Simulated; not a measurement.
Take AgBr in the rock salt structure (space group Fm-3m, No. 225; a = 5.841 Å) as the base. Axes: x, y, z lie along the cube axes.

The values are results of PBE, no spin-orbit coupling, not measurements.

A first run, uniaxial strain ε_yy = +0.97 %, gives secant values C11 ≈ 49 GPa and C12 ≈ 31 GPa from its stress. A second run applies isotropic strain +2.95 %.

Task: What does linear elasticity predict for the bulk modulus −ΔP/(ΔV/V₀) in the second run, and what does the run give?

Result: Linear elasticity: (C11 + 2 C12)/3 = 37 GPa. The run gives 29 GPa; any difference comes from nonlinear terms at these strains and numerical noise.

Stability against distortions was not tested.
